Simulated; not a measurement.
# Worked sum: reaction energy

Consider the reaction energy. Reaction: 1/16 Ti (hcp) + 1/16 Ca (fcc) + 3/8 Al (fcc) + 1/4 N2 (gas) → 1/16 CaTi(Al3N4)2 (P1). Negative: the products are lower in energy.

CaTi(Al3N4)2 (P1), 32 atoms in the cell, the relaxed perfect crystal repeated, atoms not moved again; this is a structure built by hand that this text hasn't matched to a measured one; spin state with PBE: run without spin. Conventional cell: a = 6.4493 Å, b = 6.4511 Å, c = 10.1576 Å, α = 90.11°, β = 90.03°, γ = 119.05°.

Setting: static, neutral cells (PAW) whose structures rest at the PBE level. The program runs with its PAW set soft_1. Other levels take these structures. The lattices are those relaxed with PBE, so at other levels the solids can be strained, which adds to the spread. A D4 dispersion term was computed beside r2SCAN and is taken off here; PBEsol was run without one. Space groups of crystals are read within 0.01 Å.

Total energies of the cells in eV, at zero smearing width. They compare only within one column; the weights balance every element.

| cell | atoms | weight | r2SCAN | PBEsol |
|---|---|---|---|---|
| CaTi(Al3N4)2 (P1) | 32 | +1 | -21340.99290 | -20927.91513 |
| Ti (hcp) | 2 | −1 | -5008.74349 | -4947.77763 |
| Ca (fcc) | 1 | −2 | -1821.67252 | -1793.73158 |
| Al (fcc) | 1 | −12 | -540.40807 | -524.54858 |
| N2 (gas) | 2 | −8 | -769.62317 | -756.95268 |

r2SCAN: (-21340.99290) − (-5008.74349) − 2 × (-1821.67252) − 12 × (-540.40807) − 8 × (-769.62317) = -47.022 eV; dividing by 32 gives -1.47 eV.

PBEsol: (-20927.91513) − (-4947.77763) − 2 × (-1793.73158) − 12 × (-524.54858) − 8 × (-756.95268) = -42.470 eV; dividing by 32 gives -1.33 eV.

What follows from the r2SCAN value: Per mole of the reaction as written, -1.469 eV × 96.485 = -141.7 kJ.
